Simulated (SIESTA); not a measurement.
Short convergence ladders for a (001) slab of Os (cut from a parent of space group no. 194; 4 atoms in the cell)

```
Os
1.0
    2.71635     0.00000     0.00000
   -1.35817     2.35243     0.00000
    0.00000     0.00000    20.44758
Os
4
Cartesian
  1.35818   0.78414   7.00001
  0.00000   1.56829   9.14921
  1.35818   0.78414  11.29837
  0.00000   1.56829  13.44758
```

Base method: GGA PBE, numerical atomic orbitals DZP, PseudoDojo PBE standard norm-conserving potentials (rewritten from UPF to PSML) (SIESTA).

Base settings: XC.functional = GGA; XC.authors = PBE; potentials = PseudoDojo PBE standard; PAO.BasisSize = DZP; PAO.EnergyShift = 0.01 Ry; MeshCutoff = 300 Ry; kgrid.MonkhorstPack = 6 6 1; OccupationFunction = FD; ElectronicTemperature = 1160.45 K; MaxSCFIterations = 150.

Core times come from one kind of shared machine, to one figure; runs under 30 s give none.

**The vacuum**

The mesh stays at the base's, so the ladder's end is converged at best in this setting alone.

Only quantities that move along the ladder and can be compared are tabulated; forces are left out, as grid noise moves with the cell.

```tsv
vacuum between outermost atoms (Å)	free energy less the last step's (meV/atom)
3.0	-375.71
4.0	-75.04
5.0	-5.34
6.0	1.08
7.0	0.09
8.0	0.03
10.0	0.06
12.0	0.01
14.0	0.04
17.0	0.07
20.0	0.05
25.0	0.11
30.0	0.00
```

Smallest vacuum between outermost atoms (Å) that holds the free energy within 0.5 meV/atom of the last step, with all finer ones: 7.0; the step before is off by 1.1 meV/atom.

**The k-point mesh**

Only quantities that move along the ladder and can be compared are tabulated.

```csv
kgrid.MonkhorstPack,free energy less the last step's (meV/atom),largest difference of a force vector from the last step's (eV/Å),core time / last (rough)
3 3 1,601.14,0.536,–
4 4 1,-45.24,0.280,0.2
5 5 1,-19.36,0.338,–
6 6 1,-9.87,0.336,0.2
7 7 1,12.85,0.195,0.2
9 9 1,-6.75,0.157,–
10 10 1,8.33,0.086,0.2
12 12 1,-0.65,0.132,0.2
14 14 1,-2.83,0.033,0.3
16 16 1,0.39,0.006,0.3
19 19 1,0.19,0.023,0.3
22 22 1,-0.22,0.033,0.3
26 26 1,0.13,0.002,0.9
30 30 1,0.03,0.002,0.7
36 36 1,0.00,0.000,1
```

Coarsest kgrid.MonkhorstPack that holds the free energy within 0.5 meV/atom of the last step, with all finer ones: 16 16 1, at about 0.3 of the last step's time; the step before is off by 2.8 meV/atom.

Coarsest kgrid.MonkhorstPack that holds the forces within 0.02 eV/Å of the last step, with all finer ones: 26 26 1; the step before is off by 0.033 eV/Å.

**The cutoff of the real-space grid**

The mesh stays at the base's, so the ladder's end is converged at best in this setting alone.

Only quantities that move along the ladder and can be compared are tabulated.

| MeshCutoff | free energy less the last step's (meV/atom) | largest difference of a force vector from the last step's (eV/Å) |
|---|---|---|
| 150 Ry (162 Ry used) | -12.31 | 0.017 |
| 180 Ry (200 Ry used) | -6.43 | 0.007 |
| 210 Ry (214 Ry used) | -2.85 | 0.004 |
| 255 Ry (264 Ry used) | -2.65 | 0.006 |
| 300 Ry (308 Ry used) | -0.63 | 0.009 |
| 360 Ry (381 Ry used) | -0.42 | 0.015 |
| 450 Ry (482 Ry used) | -0.22 | 0.007 |
| 600 Ry (647 Ry used) | 0.00 | 0.000 |

Coarsest MeshCutoff that holds the forces within 0.01 eV/Å: not settled: the last two steps still differ by 0.007 eV/Å, over half the tolerance, so the ladder does not show it.

Coarsest MeshCutoff that holds the free energy within 2 meV/atom of the last step, with all finer ones: 300 Ry (308 Ry used); the step before is off by 2.7 meV/atom.

Two neighbours can agree and both be off: 210 Ry and 255 Ry differ by 0.19 meV/atom in the free energy, yet lie about 2.7 meV/atom from the last step.

On the base run: the starting cell has typed, rounded lattice constants, without a prior relaxation at this level. The slab is cut from that crystal, and its faces are unrelaxed. Its lattice was rescaled by up to half a per cent. Spin polarisation is off. Values carry the incompleteness of an atom-centred basis. Without a gap this mesh is coarse (it stands for a supercell whose shortest in-plane vector is 16 Å).

Left out of this page: 1 run of the series outside the window shown, repeating another row's setting, or not comparable.
